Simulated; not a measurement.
# Unnamed-code run on ZnO (P6_3mc, 8 atoms in the cell): self-consistent single point

Computed with PBEsol, harder PAW files (source: dft) made with PBE (plane waves; the unnamed code).

This input was run:

Unnamed-code input:
```yaml
crystal:
  lattice:
    - [3.211515, 0.000000, 0.000000]
    - [-1.605758, 2.781254, 0.000000]
    - [0.000000, 0.000000, 10.513678]
  atoms:
    - { symbol: Zn, position: [0.000000, 0.000000, 0.000000] }
    - { symbol: Zn, position: [0.000000, 0.000000, 0.500000] }
    - { symbol: Zn, position: [0.666667, 0.333333, 0.750180] }
    - { symbol: Zn, position: [0.333333, 0.666667, 0.250180] }
    - { symbol: O, position: [0.000000, 0.000000, 0.812160] }
    - { symbol: O, position: [0.000000, 0.000000, 0.312160] }
    - { symbol: O, position: [0.666667, 0.333333, 0.563290] }
    - { symbol: O, position: [0.333333, 0.666667, 0.063290] }
basis:
  ecutwfc: 930.0
kpoints:
  mp_grid: { grid: [12, 12, 3] }
hamiltonian:
  xc: pbesol
  pseudopotentials: { kind: paw, source: dft }
scf:
  occupations: { method: methfessel_paxton, width: 0.272 }
output:
  forces: true
  eigenvalues: true
  stress: true
```

Output (repeated stretches shortened):

```
WARN the atoms were moved onto the symmetric positions of the space group found under crystal.symmetry.tolerance 1.0e-5 (fractional …
Pseudopotentials: kind: paw
Pseudopotential: Zn, paw, valence charge 20
Pseudopotential: O, paw, valence charge 6
Crystal: 8 atoms, lattice volume = 93.909 Å³
Basis set: ecut = 930 eV, 6011 PW (Γ), exchange–correlation on 72×72×240 points (8 copies of the dense FFT grid, shifted against one another)
Bands: 63, of which v1, the nominal top of the filled ones, is band 52 counted from 1 (51 counted from 0)
Symmetry: 12 space group operations
Space group: P63mc (ITA 186), of the structure as read, at distance tolerance 4.5e-5 Å
k-points: 38 of 432 (time reversal used)
PAW frozen core: Zn, regenerated for the run's functional, and the local potential with it
PAW frozen core: O, regenerated for the run's functional, and the local potential with it
Initial density: superposition of atomic densities (chi_scale 0.1, normalization cell, long waves kept (reshape's long-wave potential 0.01 eV rms))
Initial wavefunctions: pseudopotential atomic-orbital guess
Eigensolver: davidson
Functional: x = pbesol(κ = 0.804, μ = 0.12345679012345678), c = pbesol(β = 0.046)
SCF iter   1: F=—  HF=-32028.202891 eV  |F-HF|=—  |Δ(HF+E_count)|=         —  Δρ=1.35e-1  dr2=1.01e1  ethr=3.10e-3  ⟨swp⟩=5.7  Hψ=7877  notcnv=0  defer=2
all-band conjugate gradients solve this SCF's bands
preconditioner: auto → LDOS
SCF iter   2: F=—  HF=-32032.449056 eV  |F-HF|=—  |Δ(HF+E_count)|=    4.25e0  S|Δr|=    0.00e0  Δρ=2.24e-1  dr2=2.35e1  ethr=3.10e-3  ⟨swp⟩=4.0  Hψ=6142  notcnv=0  defer=188  recentre
SCF iter   3: F=—  HF=-32025.235197 eV  |F-HF|=—  |Δ(HF+E_count)|=    7.21e0  S|Δr|=    0.00e0  Δρ=4.04e-2  dr2=8.68e-1  ethr=3.10e-3  ⟨swp⟩=3.1  Hψ=5863  notcnv=0  defer=183
SCF iter   4: F=—  HF=-32024.967056 eV  |F-HF|=—  |Δ(HF+E_count)|=   2.68e-1  S|Δr|=    0.00e0  Δρ=6.48e-3  dr2=2.44e-2  ethr=8.35e-4  ⟨swp⟩=2.0  Hψ=4193  notcnv=0  defer=191
SCF iter   5: F=—  HF=-32024.960111 eV  |F-HF|=—  |Δ(HF+E_count)|=   6.95e-3  S|Δr|=    0.00e0  Δρ=1.20e-3  dr2=5.55e-4  ethr=2.35e-5  ⟨swp⟩=2.3  Hψ=4060  notcnv=0  defer=189
SCF iter   6: F=—  HF=-32024.960028 eV  |F-HF|=—  |Δ(HF+E_count)|=   8.27e-5  S|Δr|=    0.00e0  Δρ=3.44e-4  dr2=7.30e-5  ethr=5.34e-7  ⟨swp⟩=2.0  Hψ=3421  notcnv=0  defer=189
SCF iter   7: F=—  HF=-32024.960010 eV  |F-HF|=—  |Δ(HF+E_count)|=   1.81e-5  S|Δr|=    0.00e0  Δρ=5.39e-5  dr2=1.88e-6  ethr=7.02e-8  ⟨swp⟩=2.0  Hψ=3397  notcnv=0  defer=189
SCF iter   8: F=-32024.960009 eV  HF=-32024.960009 eV  |F-HF|=8.85e-8  |Δ(HF+E_count)|=   4.74e-7  S|Δr|=    0.00e0  Δρ=1.20e-5  dr2=9.67e-8  ethr=9.62e-11  ⟨swp⟩=8.8  Hψ=12653  notcnv=0
SCF 1 converged in 8 iterations: F = -32024.960009 eV  dr2 = 9.67e-8
SCF converged after 8 iterations
Stability not checked (fill_not_monotonic)
Free energy (F): -32024.960009 eV
Harris-Foulkes:  -32024.960009 eV  (|F-HF|=8.85e-8)
Internal energy: -32024.971439 eV  (E = F + TS)
E sigma→0 (E₀):  -32024.962867 eV
Entropy (-TS):   0.011430 eV (1.429 meV/atom)
Fermi energy:    9.140495 eV
Step filling:    the computed levels leave a gap of 0.6608 eV = 2.4 smearing widths
--- Per-component energies (eV) ---
  E_band       = -2292.717385
  E_kinetic    = 3137.265278
  E_local      = -27947.675269  (includes V_loc(G=0)·N_el)
  E_nonlocal   = 4120.547629
  E_hartree    = 10672.706169
  E_xc         = -921.205668
  E_vxc        = -1199.120941  (∫ρ·V_xc dr)
  E_paw        = -7208.622001  (= ΣΔE_a)
  E_vpaw       = -1749.119376  (= ΣTr[D̂ρ^β])
  E_aug_tail   = 0.000049  (compensation charges beyond the density's cutoff)
  E_ewald      = -13878.983919
  E_core_change = 0.996293  (= ΣΔE_core)
  E_smearing   = 0.011430  (= −TS)
  E_closure    = 0.000000  (closes the sum)
  Σ components = -32024.960009   (vs F -32024.960009, Δ=0.00e0)
--- Forces (eV/Å), atoms counted from 1 ---
  atom   1  Zn    -0.00000000     0.00000000     0.01880639
  atom   2  Zn     0.00000000    -0.00000000     0.01880639
  atom   3  Zn    -0.00000000     0.00000000    -0.00341774
  atom   4  Zn     0.00000000    -0.00000000    -0.00341774
  atom   5  O      0.00000000    -0.00000000     0.06842985
  atom   6  O      0.00000000     0.00000000     0.06842985
  atom   7  O      0.00000000     0.00000000    -0.08380836
  atom   8  O     -0.00000000    -0.00000000    -0.08380836
  max |Σ_I F_I| component: 2.03e-5 eV/Å
--- Stress (GPa, compression-positive) ---
        0.576169      -0.000000      -0.000000
        0.000000       0.576169      -0.000000
       -0.000000      -0.000000      -0.228678
  P = ⅓ Tr σ = 0.3079 GPa (3.079 kbar)
  The stress holds the Pulay correction. Without it, at fixed plane waves, as pw.x and ABINIT print it: P = 0.2989 GPa
--- Band table (eV; the first three rows and the last of 38) ---
  k-point 0: bands = ["-114.0400", "-114.0400", "-114.0332", "-114.0332", "-68.3883", "-68.3881", "-68.3865", "-68.3865", "-68.3865", "-68.3865", "-68.3810", "-68.3810", "-68.3810", "-68.3810", "-68.3781", "-68.3779", "-9.0270", "-8.6938", [...]
  k-point 1: bands = ["-114.0400", "-114.0400", "-114.0332", "-114.0332", "-68.3883", "-68.3881", "-68.3865", "-68.3865", "-68.3865", "-68.3865", "-68.3810", "-68.3810", "-68.3810", "-68.3810", "-68.3780", "-68.3779", "-8.9807", "-8.8524", [...]
  k-point 2: bands = ["-114.0400", "-114.0400", "-114.0332", "-114.0332", "-68.3883", "-68.3881", "-68.3867", "-68.3867", "-68.3866", "-68.3866", "-68.3812", "-68.3812", "-68.3811", "-68.3811", "-68.3781", "-68.3778", "-8.9859", "-8.6622", [...]
  k-point 37: bands = ["-114.0399", "-114.0399", "-114.0331", "-114.0331", "-68.3885", "-68.3885", "-68.3882", "-68.3882", "-68.3879", "-68.3879", "-68.3829", "-68.3829", "-68.3827", "-68.3827", "-68.3778", "-68.3778", "-8.1451", "-8.1401", [...]
```

The run converged in 8 iterations.

The starting cell was generated: these elements placed on a structure prototype, without a prior relaxation; it need not be a known phase or ordering of this composition. Its lattice was rescaled by a random factor within 2.5 % of one. The unnamed code's pressure includes its estimate of the finite-basis (Pulay) stress. A gap is left out here, as mesh or smearing make it unsure.

Cost on one core of a shared machine: roughly 40 s.
